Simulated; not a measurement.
# Cd(GaTe2)2: stress against strain

Cd(GaTe2)2 (I-4, 31.381 Å³/atom and stress up to 0.01 GPa in the relaxed cell, c along z) under an equal strain ε in the (001) plane with the normal axis free, as in a coherent film. PBEsol in a plane-wave DFT program (PAW, default set), 420 eV, 8×8×8 Γ-centred mesh, Fermi-Dirac smearing 0.05 eV; ions are relaxed, or left where forces stay under 0.02 eV/Å, within the symmetry of each cell. Stress is positive for a compressed cell.

Here s stands for strain and y for stress xx.

| strain (%) | stress xx (GPa) |
|---|---|
| -3.00 | ? |
| -1.50 | 0.58 |
| -0.75 | 0.27 |
| 0.00 | 0.00 |
| 0.75 | -0.27 |
| 1.50 | -0.51 |

Taking a straight line for y over the 5 complete rows: Means: s 0, y 0.014. About the means, the sum of products is -2.0400 and the sum of squares of s is 5.6250; the slope is their ratio. Least squares gives y = 0.014 - 0.3627·s. Residuals (row less fit): 0.022, -0.016, -0.014, -0.012, 0.020; standard error 0.022 (degrees of freedom: 3). The slope gives the biaxial elastic modulus of this plane = 36.3 ± 0.9 GPa (± standard error of the fit, which holds the terms cut off).

Question: Estimate the missing y (s = -3.00); what did the run itself give?

Answer: y = 0.014 - 0.3627 × (-3.00) = 1.102 GPa. The calculation gives 1.29 GPa, 0.188 GPa above the prediction (10.4 % of the range of y once this value is filled into the table). The row lies outside the fitted rows, so this is an extrapolation. From the scatter of the fitted rows alone, a prediction at this place has a standard error of 0.037 GPa, so the miss is 5.1 times that.

A polynomial of degree 2 through the 7 other runs of the series gives 1.27 there, so most of the miss is curvature that the fit leaves out. The start is a measured cell from the literature; how it stands against other phases or cation orders wasn't checked. Spin-orbit coupling is left out, which can shift these values for the heavy elements here. Rows are the converged runs of the series near zero and its far end; series whose fitted rows scatter by over a few per cent of the range, as at a crossing or softening among them, aren't shown in this form, nor equations of state whose B0' disagrees with the runs' pressures. Most that stay on the fit to the last digits aren't either.
